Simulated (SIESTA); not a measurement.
A relaxation of cell and atoms of TaN (Fm-3m, 2 atoms in the cell) with SIESTA.

Method of the run: GGA PBE, numerical atomic orbitals TZP, PseudoDojo PBE standard norm-conserving potentials (rewritten from UPF to PSML) (SIESTA).

```xyz
2
Lattice="0.0000 2.2113 2.2113 2.2113 0.0000 2.2113 2.2113 2.2113 0.0000" Properties=species:S:1:pos:R:3 pbc="T T T"
Ta     2.2113     2.2113     2.2113
N      0.0000     0.0000     0.0000
```

Reference input (self-consistent single point, DFT, GGA PBE, numerical atomic orbitals TZP, PseudoDojo PBE standard norm-conserving potentials (rewritten from UPF to PSML)): XC.functional = GGA; XC.authors = PBE; potentials = PseudoDojo PBE standard; PAO.BasisSize = TZP; PAO.EnergyShift = 0.01 Ry; MeshCutoff = 350 Ry; kgrid.MonkhorstPack = 9 9 9; OccupationFunction = MP; OccupationMPOrder = 0; ElectronicTemperature = 2320.9 K; MaxSCFIterations = 150; SCF.Mixer.Method = Pulay. This run's input differs from it in these lines:

```diff
@@ -42,2 +42,7 @@
 Diag.ParallelOverK           true
+MD.TypeOfRun                 Broyden
+MD.Steps                     40
+MD.MaxForceTol               0.02 eV/Ang
+MD.VariableCell              true
+MD.MaxStressTol              0.05 GPa
 WriteForces                  true
```

The program printed (abridged):

```
        iscf     Eharris(eV)        E_KS(eV)     FreeEng(eV)     dDmax    Ef(eV) dHmax(eV)
   scf:    1    -2037.711820    -2049.711116    -2049.725405  1.590039 -0.971394  9.699970
   scf:    2    -2056.845927    -2054.330148    -2054.345823  0.325372 -1.233236  3.245777
   scf:    3    -2054.707164    -2054.597014    -2054.614739  0.067256 -1.447077  1.148194
   scf:    4    -2054.647544    -2054.628499    -2054.646815  0.058250 -1.640838  0.198263
   scf:    5    -2054.630349    -2054.630374    -2054.648911  0.007729 -1.661814  0.026343
   scf:    6    -2054.630495    -2054.630457    -2054.648954  0.004713 -1.660004  0.008051
   scf:    7    -2054.630451    -2054.630455    -2054.648957  0.000346 -1.660165  0.000579
   scf:    8    -2054.630455    -2054.630455    -2054.648957  0.000036 -1.660130  0.000135
   scf:    9    -2054.630455    -2054.630455    -2054.648957  0.000005 -1.660140  0.000003
SCF Convergence by DM+H criterion
max |DM_out - DM_in|         :     0.0000052901
max |H_out - H_in|      (eV) :     0.0000031667
SCF cycle converged after 9 iterations

Using DM_out to compute the final energy and forces

siesta: E_KS(eV) =            -2054.6305

siesta: E_KS - E_eggbox =     -2054.6305

siesta: Atomic forces (eV/Ang):
     1   -0.000000    0.000000   -0.000000
     2   -0.000000    0.000000    0.000000
   Tot   -0.000000    0.000000    0.000000
   Max    0.000000
   Res    0.000000    sqrt( Sum f_i^2 / 3N )
   Max    0.000000    constrained

Stress tensor Voigt[x,y,z,yz,xz,xy] (kbar):        0.32        0.32        0.32       -0.08       -0.08       -0.08
(Free)E + p*V (eV/cell)    -2054.6532
Target enthalpy (eV/cell)    -2054.6490

siesta: Stress tensor (static) (eV/Ang**3):
   [... lines left out ...]
siesta: Pressure (static):         -0.31723371  kBar
siesta: Pressure (total):         -0.31723371  kBar
No target stress found, assuming hydrostatic MD.TargetPressure.
Target stress (kBar)
outcell: Cell volume (Ang**3)        :     21.6266
siesta: FreeEng =     -2054.648957
   [... lines left out ...]
siesta:     0.000198   -0.000053   -0.000053
siesta:    -0.000053    0.000198   -0.000053
siesta:    -0.000053   -0.000053    0.000198

siesta: Cell volume =         21.626574 Ang**3

siesta: Pressure (static):
siesta:                Solid            Molecule  Units
siesta:          -0.00000216         -0.00000216  Ry/Bohr**3
siesta:          -0.00019800         -0.00019800  eV/Ang**3
siesta:          -0.31723371         -0.31723371  kBar
```

The run converged. 

Summary of the result:
- Free energy E − TS: -2054.6490 eV
- Fermi level (on the code's own zero): -1.66 eV
- Pressure: -0.03 GPa
- Final cell: a = b = c = 3.1273 Å, α = β = γ = 60.00°
- Final volume per atom: 10.81 Å³
- Relaxation steps: 1

The starting cell comes from a database of computed structures (which also holds hypothetical and non-ambient phases and stackings), without a prior relaxation at this level. Spin polarisation is off. Values carry the incompleteness of an atom-centred basis.
